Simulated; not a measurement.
Functionals compared on H2O on the 1x1 (0001) surface of hcp Co, ferromagnetic, one in a 2x2 cell, started at the site 'hollow Co-Co-Co', in the program (plane waves, PAW). The structure was relaxed with PBE; the other rows are single points on it, each with its references at the same level. Cutoff 420 eV.

Slab: 19 atoms, 6.0 Å thick at the start under the adsorbate (thin: gaps and levels are the slab's own); k 7x7x1, smearing 0.1 eV, dipole-corrected; 8 atoms held, the rest relaxed; no symmetry held; spin-polarised, no spin-orbit, no U, no dispersion correction. At the end it is bonded to Co. In PBE it is, or lies within 0.03 eV of, the lowest of the starts that converged. These notes are the PBE run's. Adsorption energies are against H2O(g). A negative adsorption energy means that the adsorbate is more stable on the surface than in its reference.

```
functional  adsorption energy (eV)  work function of the top face (eV)  change of the work function (eV)  magnetic moment of the cell (μB)          rough cost of the single point
----------  ----------------------  ----------------------------------  --------------------------------  --------------------------------  --------------------------------------
PBE                          -0.22                                4.00                             -0.97                             26.74                                       –
RPBE                             …                                   …                                 …                             26.93  about 17 core-minutes (a rough figure)
```

Q: Complete the blanks.

A: 
- RPBE, adsorption energy (eV): -0.01
- RPBE, work function of the top face (eV): 3.87
- RPBE, change of the work function (eV): -0.93

The program is a code for electronic structure.
